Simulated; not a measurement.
Starting structure for a constructed model of the (111) surface of fcc Ir, (√3x√3)R30° layer of Si, one a cell, on the site that continues the host's stacking (bottom of the slab: a bare face, its two planes held).

```yaml
crystal:
  lattice:
    - [4.10580, 2.37048, 0.00000]
    - [-4.10580, 2.37048, 0.00000]
    - [0.00000, 0.00000, 29.50000]
  atoms:
    - { symbol: Ir, position: [0.00000, 0.66667, 0.27476] }
    - { symbol: Ir, position: [0.33333, 0.33333, 0.27476] }
    - { symbol: Ir, position: [0.66667, 0.00000, 0.27476] }
    - { symbol: Ir, position: [0.00000, 0.33333, 0.35052] }
    - { symbol: Ir, position: [0.33333, 0.00000, 0.35052] }
    - { symbol: Ir, position: [0.66667, 0.66667, 0.35052] }
    - { symbol: Ir, position: [0.00000, 0.00000, 0.42628] }
    - { symbol: Ir, position: [0.33333, 0.66667, 0.42628] }
    - { symbol: Ir, position: [0.66667, 0.33333, 0.42628] }
    - { symbol: Ir, position: [0.00000, 0.66667, 0.50204] }
    - { symbol: Ir, position: [0.33333, 0.33333, 0.50204] }
    - { symbol: Ir, position: [0.66667, 0.00000, 0.50204] }
    - { symbol: Ir, position: [0.00000, 0.33333, 0.57780] }
    - { symbol: Ir, position: [0.33333, 0.00000, 0.57780] }
    - { symbol: Ir, position: [0.66667, 0.66667, 0.57780] }
    - { symbol: Ir, position: [0.00000, 0.00000, 0.65356] }
    - { symbol: Ir, position: [0.33333, 0.66667, 0.65356] }
    - { symbol: Ir, position: [0.66667, 0.33333, 0.65356] }
    - { symbol: Si, position: [0.00000, 0.66667, 0.72524] }
```

The numbers are results of PBE (plane waves to 420 eV, PAW), not measurements.

Set-up: 19 atoms, 13.3 Å thick at the start with caps and adatoms (thin: gaps and levels are the slab's own); mesh 9x9x1; 0.1 eV smearing; dipole correction on; 6 atoms held, the rest relaxed; symmetry of the start imposed; no spin, no spin-orbit, no U. Held atoms (counted from 1): 1, 2, 3, 4, 5, 6.

Question: Which atoms move most when this structure relaxes, how far, and what energy is gained?

Answer: the energy falls by 0.52 eV. It is one candidate, not shown to be the stable structure of the face. Moves over a fifth of the largest (Å, atoms counted from 1):

| atom | Δx | Δy | Δz |
|---|---|---|---|
| Si19 | 0.00 | 0.00 | -0.33 |

Path of the relaxation:

```tsv
step	E − E_final (eV)	largest force component (eV/Å)
1	0.516	2.668
2	0.060	0.970
3	0.014	0.227
4	0.000	0.029
5	0.000	0.021
6	0.000	0.020
```
